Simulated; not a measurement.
**YN: response to strain**

Base system: YN in the rock salt structure (space group Fm-3m, No. 225; a = 4.856 Å). Axes: x, y, z lie along the cube axes.

Strains are applied to the cell and any free atomic positions relax; under biaxial strain the out-of-plane vector relaxes too; under stress the whole cell relaxes.

All numbers come from PBEsol/PAW, spin-orbit coupling left out.

Notes on the quantities. energy relative to the base: free energy F; pressure: mean of the normal stresses, compression positive.

| change | energy relative to the base | volume per atom | pressure | band gap |
|---|---|---|---|---|
| base | 0 meV/atom | 14.31 Å³ | 0.0 GPa | 0.08 eV |
| biaxial strain −0.63 %, plane normal [001], relaxed out of plane | +1.4 meV/atom | 14.18 Å³ | 1.7 GPa | zero |
| isotropic strain −3.00 % | +68 meV/atom | 13.06 Å³ | 18.9 GPa | zero |
| isotropic strain −2.05 % | +31 meV/atom | 13.45 Å³ | 12.1 GPa | zero |
| isotropic strain +0.99 % | +6.5 meV/atom | 14.74 Å³ | -4.76 GPa | 0.13 eV |
| uniaxial strain ε_yy = +0.80 % | +1.0 meV/atom | 14.43 Å³ | -1.32 GPa | 0.07 eV |
| uniaxial strain ε_zz = −1.45 % | +3.5 meV/atom | 14.11 Å³ | 2.7 GPa | zero |
| uniaxial stress, 8 GPa tension along z | +11 meV/atom | 14.59 Å³ | – | zero |
| uniaxial stress, 5 GPa compression along x | +3.2 meV/atom | 14.19 Å³ | – | zero |
| tensor shear ε_xz = −1.77 % | +7.1 meV/atom | 14.31 Å³ | 0.0 GPa | zero |

A case with no gap was solved on a k-mesh chosen for an insulator, which is coarse for it. Stability under load was not tested beyond the relaxation. The final runs are not spin-polarised. Gaps under 0.05 eV, about the width of the smearing, are given as zero. The zero or small gap of YN can change with the level of theory.
